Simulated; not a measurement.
## (MgS)7/(ZnS)7 zinc blende (001) superlattice on MgS (MgS held in this type, which need not be the stable form)

A (001) superlattice of 7 double layers of MgS and 7 of ZnS (both in the zinc blende type), in-plane lattice that of MgS; the cell holds Mg7S14Zn7 (MgS held in this type, which need not be the stable form). Offsets are the edge of ZnS less that of MgS.

Levels used, each named beside its values: PBE (plane waves to 420 eV, PAW); HSE06 (plane waves to 420 eV, PAW). Geometries and values that name no level are of the first. No spin–orbit coupling; PBE gaps are too small against experiment. Its k-point mesh 6×6×1, Fermi–Dirac width 0.01 eV. HSE06 ran on meshes of its own (5×5×4); its edges and gaps are taken over the mesh and over extra points off it, mostly where PBE has its edges.

The period comes out as 37.91 Å. The in-plane lattice vector comes out as 4.029 Å and the strain of bulk ZnS held on this lattice, in plane and along the normal comes out as +4.68 %, then -5.60 %. The PBE gap of the superlattice over the mesh and listed points off it is 2.06 eV. The valence offset, ZnS less MgS (PBE) comes out as +1.01 eV and the valence offset, ZnS less MgS (HSE06 edges on the PBE line-up) comes out as +1.03 eV.

```xyz
28
Lattice="4.0292 0.0000 0.0000 0.0000 4.0292 0.0000 0.0000 0.0000 37.9117" Properties=species:S:1:pos:R:3 pbc="T T T"
Mg     0.0000     0.0000    -0.1023
S      2.0146     0.0000     1.3207
Mg     2.0146     2.0146     2.7445
S      0.0000     2.0146     4.1682
Mg     0.0000     0.0000     5.5917
S      2.0146     0.0000     7.0151
Mg     2.0146     2.0146     8.4385
S      0.0000     2.0146     9.8619
Mg     0.0000     0.0000    11.2854
S      2.0146     0.0000    12.7089
Mg     2.0146     2.0146    14.1326
S      0.0000     2.0146    15.5564
Mg     0.0000     0.0000    16.9793
S      2.0146     0.0000    18.3969
Zn     2.0146     2.0146    19.6846
S      0.0000     2.0146    20.9717
Zn     0.0000     0.0000    22.2557
S      2.0146     0.0000    23.5407
Zn     2.0146     2.0146    24.8253
S      0.0000     2.0146    26.1099
Zn     0.0000     0.0000    27.3944
S      2.0146     0.0000    28.6789
Zn     2.0146     2.0146    29.9635
S      0.0000     2.0146    31.2481
Zn     0.0000     0.0000    32.5331
S      2.0146     0.0000    33.8170
Zn     2.0146     2.0146    35.1041
S      0.0000     2.0146    36.3918
```
